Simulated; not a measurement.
System: MgCO3 (R-3c, No. 167). Method: rVV10 (plane waves, PAW).

Settings: plane-wave cutoff 500 eV, scalar-relativistic PAW data made under PBE.

Computed at the level's own relaxed cell.

### Question
What does this level give for the equilibrium volume per atom, lattice parameter a and c axis length?

### Answer

- equilibrium volume per atom = 9.50 Å³/atom
- lattice parameter a = 4.678 Å
- c axis length = 15.043 Å

The program is an electronic-structure code.
